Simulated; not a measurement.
## A computed series for HgF2: response to strain

The reference is HgF2 in the fluorite structure (space group Fm-3m, No. 225; a = 5.539 Å). Axes: x, y, z lie along the cube axes.

Strains are applied to the cell and any free atomic positions relax; under biaxial strain the out-of-plane vector relaxes too.

Method: PBEsol (PAW; 420 eV plane waves; scalar-relativistic without spin-orbit coupling).

Notes on the quantities. energy relative to the base: free energy F.

| biaxial strain, plane normal [001], relaxed out of plane (%) | energy relative to the base (meV/atom) |
|---|---|
| 0 | 0.0 |
| 0.5 | 0.3 |
| 1 | 1.4 |
| 1.5 | ? |
| 2 | 5.4 |
| 2.5 | 8.4 |
| 3 | 12.0 |

Q: Fit ΔE = Aε² + Bε³ (ε in %) to the rows shown and predict the withheld row.

A: Least squares on the printed values gives A = 1.39 and B = -0.019 meV/atom (largest residual 0.0 meV/atom); this predicts 3.1 meV/atom, and the run gives 3.0 meV/atom, in agreement.

Whether these cells are dynamically stable was not tested.
